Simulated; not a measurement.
Start from Zr in the hcp (Mg type) structure (space group P6_3/mmc, No. 194; a = 3.230 Å, c = 5.179 Å; relaxed with 0.1 eV smearing). Axes: x lies along a and z along c of the hexagonal cell.

Method: PBE, PAW, cutoff 420 eV, scalar-relativistic without spin-orbit coupling.

Modification: uniaxial strain ε_xx = −2.50 %, all other strain components held at zero; the atoms relax in the strained cell.

Task: What does the calculation give for the largest internal atomic displacement after the change?

Result: The largest internal atomic displacement comes out as 0.034 Å.

Task: Predict the new stress.

Result: The stress (xx, yy, zz, yz, xz, xy; compression positive) comes out as (3.5, 1.9, 1.7, 0.0, 0.0, 0.0) GPa.

Task: How does this affect the energy relative to the base?

Result: The energy increases by 6.4 meV/atom.

Whether these cells are dynamically stable was not tested. All final runs are without spin polarisation.
